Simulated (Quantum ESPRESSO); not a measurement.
# Input and output of a self-consistent single point for HfN₂ (P6_3/mmc, 6 atoms in the cell) (Quantum ESPRESSO)

Level of theory: PBEsol, GBRV 1.5 ultrasoft (PBESOL) pseudopotentials (plane waves; Quantum ESPRESSO).

Input:

```fortran
&control
  calculation = 'scf'
  prefix = 'pwscf'
  outdir = './tmp'
  pseudo_dir = './'
  tprnfor = .true.
  tstress = .true.
/
&system
  ibrav = 4
  celldm(1) = 6.1903829966
  celldm(3) = 2.335550570453
  nat = 6
  ntyp = 2
  ecutwfc = 40
  ecutrho = 320
  occupations = 'fixed'
  nbnd = 26
/
&electrons
  conv_thr = 1.0d-9
  mixing_beta = 0.7
/
ATOMIC_SPECIES
Hf   178.4900  hf_pbesol_v1.uspp.F.UPF
N     14.0070  n_pbesol_v1.2.uspp.F.UPF
ATOMIC_POSITIONS crystal
Hf    0.3333333333    0.6666666667    0.7500000000
Hf    0.6666666667    0.3333333333    0.2500000000
N     0.0000000000    0.0000000000    0.9059200000
N     0.0000000000    0.0000000000    0.0940800000
N     0.0000000000    0.0000000000    0.4059200000
N     0.0000000000    0.0000000000    0.5940800000
K_POINTS automatic
8 8 3  0 0 0
```

Output, abridged:

```
     G-vector sticks info
     --------------------
     sticks:   dense  smooth     PW     G-vecs:    dense   smooth      PW
     Sum         847     421    121                46505    16415    2709

     bravais-lattice index     =            4
     lattice parameter (alat)  =       6.1904  a.u.
     unit-cell volume          =     479.8135 (a.u.)^3
     number of atoms/cell      =            6
     number of atomic types    =            2
     number of electrons       =        44.00
     number of Kohn-Sham states=           26
     kinetic-energy cutoff     =      40.0000  Ry
     charge density cutoff     =     320.0000  Ry
     scf convergence threshold =      1.0E-09
     mixing beta               =       0.7000
     number of iterations used =            8  plain     mixing
     Exchange-correlation= SLA  PW   PSX  PSC
                           (   1   4  10   8   0   0   0)

     crystal axes: (cart. coord. in units of alat)
               a(1) = (   1.000000   0.000000   0.000000 )
               a(2) = (  -0.500000   0.866025   0.000000 )
               a(3) = (   0.000000   0.000000   2.335551 )

     reciprocal axes: (cart. coord. in units 2 pi/alat)
               b(1) = (  1.000000  0.577350 -0.000000 )
               b(2) = (  0.000000  1.154701  0.000000 )
               b(3) = (  0.000000 -0.000000  0.428165 )

     ./hf_pbesol_v1.uspp.F.UPF
     Pseudo is Ultrasoft + core correction, Zval = 12.0
     Using radial grid of  921 points,  8 beta functions with:
     Q(r) pseudized with  6 coefficients,  rinner =    1.200   1.200   1.200
                                                       1.200   1.200   1.200
                                                       1.200

     ./n_pbesol_v1.2.uspp.F.UPF
     Pseudo is Ultrasoft + core correction, Zval =  5.0
     Using radial grid of  729 points,  4 beta functions with:
     Q(r) pseudized with  8 coefficients,  rinner =    0.900   0.900   0.900

     atomic species   valence    mass     pseudopotential
     Hf               12.00   178.49000     Hf( 1.00)
     N                 5.00    14.00700     N ( 1.00)

     24 Sym. Ops., with inversion, found (12 have fractional translation)

   Cartesian axes

     site n.     atom                  positions (alat units)
         1        Hf     tau(   1) = (  -0.0000000   0.5773503   1.7516629  )
         2        Hf     tau(   2) = (   0.5000000   0.2886751   0.5838876  )
         3        N      tau(   3) = (   0.0000000   0.0000000   2.1158220  )
         4        N      tau(   4) = (   0.0000000   0.0000000   0.2197286  )
         5        N      tau(   5) = (   0.0000000   0.0000000   0.9480467  )
         6        N      tau(   6) = (   0.0000000   0.0000000   1.3875039  )

     number of k points=    20
                       cart. coord. in units 2pi/alat
        k(    1) = (   0.0000000   0.0000000   0.0000000), wk =   0.0104167
        k(    2) = (   0.0000000   0.0000000   0.1427215), wk =   0.0208333
        k(    3) = (   0.0000000   0.1443376   0.0000000), wk =   0.0625000
   [... 17 lines left out ...]

     Dense  grid:    46505 G-vectors     FFT dimensions: (  36,  36,  90)

     Smooth grid:    16415 G-vectors     FFT dimensions: (  25,  25,  60)

     Initial potential from superposition of free atoms

     starting charge      40.0000, renormalised to      44.0000

     negative rho (up, down):  2.352E-01 0.000E+00

     Self-consistent Calculation

     iteration #  1     ecut=    40.00 Ry     beta= 0.70
     Davidson diagonalization with overlap
     ethr =  1.00E-02,  avg # of iterations =  2.1

     negative rho (up, down):  2.181E-01 0.000E+00

     total energy              =    -397.01211207 Ry
     estimated scf accuracy    <       2.39266890 Ry

     iteration #  2     ecut=    40.00 Ry     beta= 0.70
     Davidson diagonalization with overlap
     ethr =  5.44E-03,  avg # of iterations =  3.8

     negative rho (up, down):  2.198E-01 0.000E+00

     total energy              =    -397.11637101 Ry
     estimated scf accuracy    <       2.93281146 Ry

     iteration #  3     ecut=    40.00 Ry     beta= 0.70
     Davidson diagonalization with overlap
     ethr =  5.44E-03,  avg # of iterations =  3.0

     negative rho (up, down):  2.236E-01 0.000E+00

     total energy              =    -397.80637239 Ry
     estimated scf accuracy    <       0.11166448 Ry

   [... 7 blocks of this kind left out ...]

     iteration # 11     ecut=    40.00 Ry     beta= 0.70
     Davidson diagonalization with overlap
     ethr =  3.49E-11,  avg # of iterations =  4.0

     negative rho (up, down):  2.268E-01 0.000E+00

     total energy              =    -397.82094800 Ry
     estimated scf accuracy    <          6.1E-09 Ry

     iteration # 12     ecut=    40.00 Ry     beta= 0.70
     Davidson diagonalization with overlap
     ethr =  1.38E-11,  avg # of iterations =  2.5

     negative rho (up, down):  2.268E-01 0.000E+00

     End of self-consistent calculation

          k = 0.0000 0.0000 0.0000 (  2033 PWs)   bands (ev):

   -49.1307 -49.1299 -18.0202 -17.9435 -17.5914 -17.5914 -17.5904 -17.5904
    -6.0465  -5.1526  -0.7258   2.9712   4.0209   7.8831   7.8831   8.7096
     8.7096   9.3108  10.3860  10.3860  12.3369  12.3369  13.1611  13.6889
    16.1327  16.7732

          k = 0.0000 0.0000 0.1427 (  2081 PWs)   bands (ev):

   -49.1305 -49.1301 -18.0013 -17.9634 -17.5914 -17.5914 -17.5911 -17.5911
    -5.8600  -5.4224  -0.0979   1.4115   5.8375   8.0233   8.0233   8.0631
     8.4035   8.4035  10.9348  10.9348  11.8710  11.8710  13.8146  13.9149
    15.8950  16.0742

   [... 18 blocks of this kind left out ...]

     highest occupied, lowest unoccupied level (ev):    12.5974   13.1345

!    total energy              =    -397.82094800 Ry
     estimated scf accuracy    <          1.7E-11 Ry

     The total energy is the sum of the following terms:
     one-electron contribution =     -44.31998054 Ry
     hartree contribution      =      45.12972300 Ry
     xc contribution           =    -171.88367804 Ry
     ewald contribution        =    -226.74701242 Ry

     convergence has been achieved in  12 iterations

     negative rho (up, down):  2.268E-01 0.000E+00

     Forces acting on atoms (cartesian axes, Ry/au):

     atom    1 type  1   force =    -0.00000000   -0.00000000   -0.00000000
     atom    2 type  1   force =     0.00000000    0.00000000    0.00000000
     atom    3 type  2   force =     0.00000000   -0.00000000    0.00252373
     atom    4 type  2   force =    -0.00000000    0.00000000   -0.00252373
     atom    5 type  2   force =     0.00000000    0.00000000    0.00252373
     atom    6 type  2   force =    -0.00000000   -0.00000000   -0.00252373

     Total force =     0.005047     Total SCF correction =     0.000001

     negative rho (up, down):  2.268E-01 0.000E+00
          total   stress  (Ry/bohr**3)                   (kbar)     P=      -98.63
  -0.00060302   0.00000000   0.00000000          -88.71        0.00        0.00
   0.00000000  -0.00060302   0.00000000            0.00      -88.71        0.00
   0.00000000  -0.00000000  -0.00080532            0.00       -0.00     -118.47

   JOB DONE.
```

The run converged in 12 iterations.

The starting cell comes from a database of computed structures (which also holds hypothetical and non-ambient phases and stackings), without a prior relaxation at this level. Its lattice was rescaled by a random factor within 2.5 % of one. Spin-orbit coupling is off. With a pressure of about -10 GPa the cell is away from its equilibrium volume at this level.
